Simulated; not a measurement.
Consider MoS2 in the 3R-MoS2 type structure (space group R3m, No. 160; layered, stacked along the Cartesian z axis).

```yaml
crystal:
  lattice:
    - [1.57661, 0.91026, 5.99789]
    - [-1.57661, 0.91026, 5.99789]
    - [0.00000, -1.82051, 5.99789]
  atoms:
    - { symbol: Mo, position: [0.00002, 0.00002, 0.00002] }
    - { symbol: S, position: [0.75353, 0.75353, 0.75353] }
    - { symbol: S, position: [0.57975, 0.57975, 0.57975] }
```

Cartesian axes are those of the cell as printed.

Calculations: DFT with PBE-D3(BJ), PAW potentials and a 420 eV plane-wave cutoff, no spin-orbit coupling, earlier PAW set.

Before the change:

| Item | Value |
|---|---|
| Smallest direct gap | 1.77 eV |
| Band gap | 0.77 eV |

One thing is altered: strain tensor (xx, yy, zz, yz, xz, xy) = (−2.43, −2.42, +0.95, −0.02, −0.52, +0.67) %; the atoms relax in the strained cell.

Problem. Estimate the effect on the smallest direct gap.

Solution. The smallest direct gap rises by 0.29 eV, from 1.77 eV to 2.06 eV.

Problem. How does this affect the energy relative to the base?

Solution. The energy rises by 20 meV/atom.

Problem. Estimate the effect on the band gap.

Solution. The band gap increases by 0.09 eV, from 0.77 eV to 0.86 eV.

Whether these cells are dynamically stable was not tested.
